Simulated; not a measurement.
A working input for In2O3 (R-3c, 10 atoms in the cell) (DFT, LDA (PW92), plane waves, default PAW files made with PBE):

Input:
```yaml
crystal:
  lattice:
    - [2.617112, 1.510991, 4.762407]
    - [-2.617112, 1.510991, 4.762407]
    - [0.000000, -3.021981, 4.762407]
  atoms:
    - { symbol: In, position: [0.352160, 0.352160, 0.352160] }
    - { symbol: In, position: [0.147840, 0.147840, 0.147840] }
    - { symbol: In, position: [0.647840, 0.647840, 0.647840] }
    - { symbol: In, position: [0.852160, 0.852160, 0.852160] }
    - { symbol: O, position: [0.556100, 0.943900, 0.250000] }
    - { symbol: O, position: [0.250000, 0.556100, 0.943900] }
    - { symbol: O, position: [0.943900, 0.250000, 0.556100] }
    - { symbol: O, position: [0.443900, 0.056100, 0.750000] }
    - { symbol: O, position: [0.750000, 0.443900, 0.056100] }
    - { symbol: O, position: [0.056100, 0.750000, 0.443900] }
kpoints:
  mp_grid:
    grid: [5, 5, 5]
hamiltonian:
  xc: lda
  pseudopotentials:
    kind: paw
scf:
  occupations:
    method: fermi_dirac
    width: 0.0073 Ry
output:
  forces: true
  eigenvalues: true
  stress: true
```

The run converged in 7 iterations: free energy E − TS (on the zero of these files) -25160.4399 eV; gap on the k-point mesh 1.97 eV; pressure 22.99 GPa; largest force (vector length) 0.544 eV/Å. Each of these slips is then made, one at a time:

(1)
```diff
-  xc: lda
+  xc: gga
```

(2)
```diff
+  max_iter: 4
```

Q: How does each altered input end?

A: 
(1) A value that the program does not know. The program stopped before any SCF iteration.
```
Error: YAML parse error: error: line 21 column 7: hamiltonian.xc: unknown variant `gga`, expected one of `lda`, `lda-pw`, `pw92`, `pbe`, `pbesol`, `rpbe`, `revpbe`, `blyp`, `pbe0`, `revpbe0`, `b3lyp`, `b3lyp5`, `hse06`, `wpbeh`, `hiss`, `lc_wpbe`, `cam_b3lyp`, `hf`, `r2scan`, `r2scanh`, `r2scan0`, `r2scan50`
  --> <input>:21:7
   |
19 |  [...]
```

(2) An iteration limit that is too low. The run ended unconverged after 4 iterations.
```
did not converge after 4 iterations: dr2 = 1.26e-4 (threshold 1.00e-7), under the density mixer `msr1`, which `scf.mixing.algorithm: auto` chose by the deck's other keys (type `scf.mixing.algorithm: msr1` to keep it); raise `scf.max_iter`, which need not help a stalled SCF, or adjust the mixing (`scf.mixing`) or, under a smearing, its width (`scf.o [...]
```

The starting cell was generated: these elements placed on a structure prototype, without a prior relaxation; it need not be a known phase or ordering of this composition. Its lattice was rescaled by a random factor within 2.5 % of one. In the base run, with a pressure of about 23 GPa the cell is away from its equilibrium volume at this level. The program's pressure includes its estimate of the finite-basis (Pulay) stress.

Left out of this page: 2 runs of the series stopped by limits of time or memory; 2 runs of the series outside the window shown, repeating another row's setting, or not comparable.
